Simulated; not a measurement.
Given:

```
Mg2Sn
1.0
   -0.06374     3.38647     3.41715
    3.32630    -0.06085     3.41425
    3.35050     3.40777    -0.08505
Sn Mg
1 2
Direct
  0.00000   0.00000   0.00000
  0.25148   0.25118   0.25309
  0.74852   0.74882   0.74691
```

No spin polarisation.

Method: DFT with PBE, PAW potentials and a 420 eV plane-wave cutoff, scalar-relativistic without spin-orbit coupling. Settings: 15×15×15 k-points, 0.1 eV Fermi–Dirac smearing.

Predict the band gap.

Zero.

What stress (xx, yy, zz, yz, xz, xy; compression positive) does the calculation give?

(0.3, -0.4, -0.8, 0.7, 0.8, 0.3) GPa.

What is the computed space group?

P-1 (No. 2).

The cells carry an imposed strain or load. Stability against distortions was not tested. The cell was made from Mg₂Sn (space group Fm-3m, No. 225) by this change: strain tensor (xx, yy, zz, yz, xz, xy) = (−1.13, +0.55, +1.45, −1.21, −1.29, −0.58) %.
